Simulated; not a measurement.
**Formation energy of the neutral H_i + V_Al in Al2O3 (corundum, R-3c): levels of theory**

We look at the formation energy of the neutral H_i + V_Al in Al2O3 (corundum, R-3c). Reaction: 16 Al2O3 (corundum) + 1/2 H2 (gas) → cell A + Al (fcc).

A: a supercell of 80 sites of Al2O3 (corundum, R-3c) with one empty Al site amid 6 O; H off the lattice sites (1 O at 0.98 Å); the closest two of these centres are 1.1 Å apart; partly filled levels (a metallic host or states in the gap) with PBE; spin state with PBE: parallel moments, net moment 2.0 μB a cell.

The program with PAW potentials; structures come from PBE relaxations, nuclei static, no net charge. The program runs with its default PAW set. Other levels take these structures. HSE06 runs on coarser k-point meshes, mended by the PBE difference between the two meshes. Some cells are metallic or hold partly filled levels, where a hybrid on a coarse mesh is less sure. The lattices are those relaxed with PBE, so at other levels the solids can be strained, which adds to the spread. Larger cells are relaxed from a start prepared with the learned potential CHGNet, on a coarser mesh till forces fall under 0.03 eV/Å, which some starts already meet. A dispersion term (D3(BJ), or D4 for r2SCAN) was computed beside these levels and is taken off wherever the name lacks it. Spin states are those reached from the starting moments, not proven ground states. Mesh and cell size may move defect energies by 0.1 eV or more. The value holds for the reservoirs listed; other chemical potentials shift it. The state moves with the level: A is free of partly filled levels with HSE06+D3(BJ) but metallic or partly filled with PBE.

| Level | value (eV) |
|---|---|
| PBE | 8.99 |
| PBE+D3(BJ) | (withheld) |
| LDA | 9.51 |
| PBEsol | (withheld) |
| RPBE | 8.82 |
| r2SCAN+D4 | 10.10 |
| HSE06+D3(BJ) | 11.01 |

Complete the blanks.


- PBE+D3(BJ), value (eV): 9.25
- PBEsol, value (eV): 9.21

The levels shown span 2.19 eV, from RPBE (8.82) to HSE06+D3(BJ) (11.01).

Rough cost of one single point on cell A, against PBEsol's on the same shared machine and with each level's own mesh and cutoff: r2SCAN within a factor of 2, HSE06 about 20 times (HSE06 on a 2×2×2 mesh, the others on 3×3×3).
